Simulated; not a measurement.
# Si–O bond length (Å)

A. SiO2 (quartz, P3₁21)
B. SiO2 (rutile, P4₂/mnm)

Computed with an electronic-structure code (plane waves, PAW), its PAW set soft_1. Each column's cells are at rest at that level. The structures are the rest points that the relaxations reached, not proven lowest. Atoms count as bonded under 1.18 times the sum of their covalent radii (1.35 for H and a metal); two metal atoms count in their first shell alone, and not where both have two or more other neighbours (but for close pairs of Ga, In, Hg or Tl). Mean, with the range where bonds differ.

```
cell                     PBE   r2SCAN (own geometry)
----  ----------------------  ----------------------
A                      1.627              (withheld)
B     1.795 (1.774 to 1.839)  1.777 (1.760 to 1.812)
```

Problem. What belongs in the gaps?

Solution. 
- A, r2SCAN (own geometry): 1.614 (1.612 to 1.616)

The program is a code for electronic structure.
